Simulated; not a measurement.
A computed series for Ca: response to strain

Base system: Ca in the fcc (Cu type) structure (space group Fm-3m, No. 225; relaxed with 0.1 eV smearing).

```
CELL_PARAMETERS angstrom
      0.00000     2.72790     2.72790
      2.72790     0.00000     2.72790
      2.72790     2.72790     0.00000
ATOMIC_POSITIONS crystal
  Ca 0.00000 0.00000 0.00000
```

Cartesian axes are those of the cell as printed.

Strains are applied to the cell and any free atomic positions relax; under biaxial strain the out-of-plane vector relaxes too.

Method: PBEsol (PAW; 420 eV plane waves; no spin-orbit coupling).

| biaxial strain, plane normal [001], relaxed out of plane (%) | out-of-plane strain (%) |
|---|---|
| 0 | 0.00 |
| 0.5 | -0.66 |
| 1 | -1.38 |
| 1.5 | -2.13 |
| 2 | -2.91 |
| 2.5 | ? |
| 3 | -4.52 |

Fit ε⊥ = −νε + γε² (strains in %) to the rows shown and predict the withheld row.

Least squares on the printed values gives ν = 1.33 (the biaxial Poisson response) and γ = -0.061 (largest residual 0.02 %); this predicts -3.70 %, and the run gives -3.73 %, 0.03 lower.

Whether these cells are dynamically stable was not tested.
